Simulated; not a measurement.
The reference is SnSe2 in the CdI2 type structure (space group P-3m1, No. 164; a = 3.794 Å, c = 5.744 Å; layered, stacked along the Cartesian z axis).

It is then changed as follows: the layers are restacked (two layers a cell, second turned by 180° and not shifted, start P6_3/mmc; a/√3 is a third of the long diagonal of a hexagonal layer's cell, and shifts in brackets are in units of the in-plane vectors) and relaxed.

Levels (PAW): PBEsol-D3(BJ) (420 eV, no spin-orbit coupling); HSE06 (420 eV, no SOC).

The geometry is relaxed with PBEsol-D3(BJ).

* **PBEsol-D3(BJ) band gap**: 0.28 eV

### Question
Predict the band gap from HSE06.

### Answer
The band gap goes up by 0.69 eV (0.28 eV → 0.97 eV).

Single points use the geometry relaxed with PBEsol-D3(BJ). The hybrid gap comes from the SCF mesh plus the semilocal run's edge points and a few special points and is an upper bound. Whether these cells are dynamically stable was not tested. All final runs are without spin polarisation. The zero or small gap of SnSe2 can change with the level of theory.
